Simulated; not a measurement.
Worked example: self-consistent single point of RhS2 (Pa-3, 12 atoms in the cell) in the unnamed code.

Method of the run: LDA (PW92), default PAW files made with PBE (plane waves; the unnamed code).

```
CELL_PARAMETERS angstrom
      5.46306     0.00000     0.00000
      0.00000     5.46306     0.00000
      0.00000     0.00000     5.46306
ATOMIC_POSITIONS crystal
  Rh 0.00000 0.00000 0.00000
  Rh 0.50000 0.00000 0.50000
  Rh 0.50000 0.50000 0.00000
  Rh 0.00000 0.50000 0.50000
  S  0.38400 0.38400 0.38400
  S  0.11600 0.61600 0.88400
  S  0.88400 0.11600 0.61600
  S  0.61600 0.88400 0.11600
  S  0.61600 0.61600 0.61600
  S  0.88400 0.38400 0.11600
  S  0.11600 0.88400 0.38400
  S  0.38400 0.11600 0.88400
```

Reference input (self-consistent single point, DFT, LDA (PW92), plane waves, default PAW files made with PBE): kpoints.mp_grid.grid = 5 5 5; hamiltonian.xc = lda; hamiltonian.pseudopotentials = {kind: paw} (the program's default PAW files); scf.occupations.method = cold; scf.occupations.width = 0.2 eV. This run's input differs from it in these lines:

Unnamed-code input:
```diff
@@ -25,3 +25,3 @@
 scf:
-  occupations: { method: cold, width: 0.2 }
+  occupations: { method: cold, width: 0.01 }
 output:
```

Log, with long lists cut:

```
SCF iter   1: F=—  HF=-32076.597900 eV  |F-HF|=—  |Δ(HF+E_count)|=         —  Δρ=7.07e-3  dr2=2.57e-2  ethr=1.77e-3  ⟨swp⟩=6.5  Hψ=2996  notcnv=0  defer=6
all-band conjugate gradients solve this SCF's bands
preconditioner: auto → Resta (q_TF=auto, 2.578 Å⁻¹)
SCF iter   2: F=—  HF=-32076.594172 eV  |F-HF|=—  |Δ(HF+E_count)|=   3.73e-3  S|Δr|=    0.00e0  Δρ=3.85e-3  dr2=7.83e-3  ethr=2.21e-5  ⟨swp⟩=2.3  Hψ=1398  notcnv=0  defer=30
   [... lines left out ...]
SCF iter   5: F=—  HF=-32076.592245 eV  |F-HF|=—  |Δ(HF+E_count)|=   1.26e-5  S|Δr|=    0.00e0  Δρ=3.90e-5  dr2=2.73e-6  ethr=2.08e-8  ⟨swp⟩=2.6  Hψ=1342  notcnv=0  defer=39
SCF iter   6: F=—  HF=-32076.592245 eV  |F-HF|=—  |Δ(HF+E_count)|=   3.28e-7  S|Δr|=    0.00e0  Δρ=8.51e-6  dr2=1.17e-7  ethr=2.36e-9  ⟨swp⟩=2.4  Hψ=1055  notcnv=0  defer=39
SCF iter   7: F=-32076.592245 eV  HF=-32076.592245 eV  |F-HF|=1.14e-9  |Δ(HF+E_count)|=   1.40e-8  S|Δr|=    0.00e0  Δρ=1.56e-6  dr2=2.67e-9  ethr=8.62e-11  ⟨swp⟩=10.0  Hψ=2932  notcnv=0
SCF 1 converged in 7 iterations: F = -32076.592245 eV  dr2 = 2.67e-9
Stability not checked (fill_not_monotonic)
Free energy (F): -32076.592245 eV
Internal energy: -32076.591661 eV  (E = F + TS)
E sigma→0 (E₀):  -32076.592050 eV
Entropy (-TS):   -0.000584 eV (-0.049 meV/atom)
Fermi energy:    16.413351 eV
--- Forces (eV/Å), atoms counted from 1 ---
  atom   1  Rh     0.00000000    -0.00000000     0.00000000
  atom   2  Rh     0.00000000    -0.00000000    -0.00000000
  atom   3  Rh     0.00000000     0.00000000    -0.00000000
  atom   4  Rh     0.00000000    -0.00000000     0.00000000
   [... lines left out ...]
  atom  12  S     -0.07744784     0.07744784    -0.07744784
--- Stress (GPa, compression-positive) ---
       18.919213       0.000000       0.000000
        0.000000      18.919213       0.000000
        0.000000       0.000000      18.919213
  P = ⅓ Tr σ = 18.9192 GPa (189.192 kbar)
  The stress holds the Pulay correction. Without it, at fixed plane waves, as pw.x and ABINIT print it: P = 18.8569 GPa
```

The run converged in 7 iterations. Against the reference run the free energy goes up by 2.9 meV/atom, the pressure goes from 18.58 to 18.92 GPa and the largest force goes from 0.202 to 0.134 eV/Å. The bands overlap at the Fermi level, so this is a metal, and the 5 × 5 × 5 mesh is too coarse for a width of 0.01 eV: these changes mix the effect of the smearing with k-point sampling error, and the narrower width is not the more accurate one here without a denser mesh.

The starting cell comes from a database of published, mostly measured structures (it also holds non-ambient and calculated ones), without a prior relaxation at this level. Its lattice was rescaled by a random factor within 2.5 % of one. Spin polarisation is off. With a pressure of about 19 GPa the cell is away from its equilibrium volume at this level. The unnamed code's pressure includes its estimate of the finite-basis (Pulay) stress.
